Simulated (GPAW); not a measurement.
GPAW run on TiN2 (I4/mcm, 6 atoms in the cell): self-consistent single point.

Level of theory: PBEsol, GPAW PAW datasets PBEsol (made by gpaw-setup) (plane waves; GPAW).

The change in words: lattice scaled by 0.98. Reference geometry:
```yaml
crystal:
  lattice:
    - [-2.17406, 2.17406, 2.66190]
    - [2.17406, -2.17406, 2.66190]
    - [2.17406, 2.17406, -2.66190]
  atoms:
    - { symbol: Ti, position: [0.25000, 0.25000, 0.00000] }
    - { symbol: Ti, position: [0.75000, 0.75000, 0.00000] }
    - { symbol: N, position: [0.11252, 0.38748, 0.50000] }
    - { symbol: N, position: [0.88748, 0.61252, 0.50000] }
    - { symbol: N, position: [0.38748, 0.88748, 0.27496] }
    - { symbol: N, position: [0.61252, 0.11252, 0.72504] }
```

Reference input (self-consistent single point, DFT PBEsol, plane waves, GPAW PAW datasets PBEsol (made by gpaw-setup)): mode = pw; ecut = 900 eV; xc = PBEsol; kpts = 9 9 9; mesh shift (steps) = 0 0 0; occupations.name = fermi-dirac; occupations.width = 0.1 eV; nbands = -12; convergence.density = 1e-05 e/electron; symmetry.symmorphic = false; symmetry.tolerance = 0.0005; maxiter = 100. This run's input differs from it in these lines:

```diff
@@ -5,5 +5,5 @@
 atoms = Atoms(['Ti', 'Ti', 'N', 'N', 'N', 'N'],
-              cell=[[-2.174055, 2.174055, 2.661905],
-                    [2.174055, -2.174055, 2.661905],
-                    [2.174055, 2.174055, -2.661905]],
+              cell=[[-2.130574, 2.130574, 2.608667],
+                    [2.130574, -2.130574, 2.608667],
+                    [2.130574, 2.130574, -2.608667]],
               scaled_positions=[[0.250000, 0.250000, 0.000000],
```

Log, with long lists cut:

```
     iter     time        total  log10-change:
                         energy   eigst   dens
iter:   1 --:--:--   -58.537412
iter:   2 --:--:--   -57.114163   -1.01  -0.98
iter:   3 --:--:--   -55.017731   -1.04  -1.05
iter:   4 --:--:--   -54.945745   -2.47  -1.37
iter:   5 --:--:--   -54.853763   -1.51  -1.41
iter:   6 --:--:--   -54.826480   -2.94  -1.95
iter:   7 --:--:--   -54.835478   -2.51  -2.10
iter:   8 --:--:--   -54.821546c  -3.26  -2.28
iter:   9 --:--:--   -54.821695c  -4.54  -3.13
iter:  10 --:--:--   -54.821628c  -4.27  -3.05
iter:  11 --:--:--   -54.821456c  -5.28  -3.25
iter:  12 --:--:--   -54.821456c  -6.57  -4.44
iter:  13 --:--:--   -54.821457c  -7.34  -4.49
iter:  14 --:--:--   -54.821456c  -7.43c -4.38
iter:  15 --:--:--   -54.821456c  -8.22c -4.83
iter:  16 --:--:--   -54.821456c  -8.67c -4.78
iter:  17 --:--:--   -54.821456c  -8.99c -5.00
iter:  18 --:--:--   -54.821456c  -9.17c -5.17c
Converged after 18 iterations.

Dipole moment: (-0.000000, -0.000000, 0.000000) |e|*Ang

Energy contributions relative to reference atoms: (reference = -52299.375654)

Kinetic:        +62.099749
Potential:      -60.640339
External:        +0.000000
XC:             -56.822253
Entropy (-ST):   -0.029002
Local:           +0.555888
SIC:             +0.000000
--------------------------
Free energy:    -54.835957
Extrapolated:   -54.821456

Showing only first 2 kpts
 Kpt  Band  Eigenvalues  Occupancy
  0    20     10.83254    1.99988
  0    21     10.83255    1.99988
  0    22     11.28674    1.98913
  0    23     14.83325    0.00000

  1    20     10.66597    1.99998
  1    21     10.84715    1.99987
  1    22     11.34922    1.97978
  1    23     14.63019    0.00000

Fermi level: 11.80764

No gap
   [... lines left out ...]
  0 Ti    0.00000    0.00000    0.00000
  1 Ti    0.00000    0.00000   -0.00000
  2 N    -0.29703    0.29703    0.00000
  3 N     0.29703   -0.29703    0.00000
  4 N    -0.29703   -0.29703    0.00000
  5 N     0.29703    0.29703    0.00000

Stress tensor:
    -0.070621     0.000000    -0.000000
     0.000000    -0.070621     0.000000
    -0.000000     0.000000    -0.052737
Stress (GPa, Voigt): [-11.3147 -11.3147  -8.4495   0.      -0.       0.    ]
```

The run converged in 18 iterations. GPAW prints stress with tension positive. Against the reference run the free energy rises by 1.9 meV/atom and the largest force goes from 0.107 to 0.420 eV/Å.

At such cutoffs GPAW's stress carries a finite-basis (Pulay) error, which enters relaxed cells too; its log prints stress with tension positive.

The starting cell comes from a database of computed structures (which also holds hypothetical and non-ambient phases and stackings), without a prior relaxation at this level. For this run, on top of that: lattice scaled by 0.98. Spin polarisation is off, so a magnetic state, if there is one, cannot be reached.

Cost on one core of a shared machine: roughly 2 min.
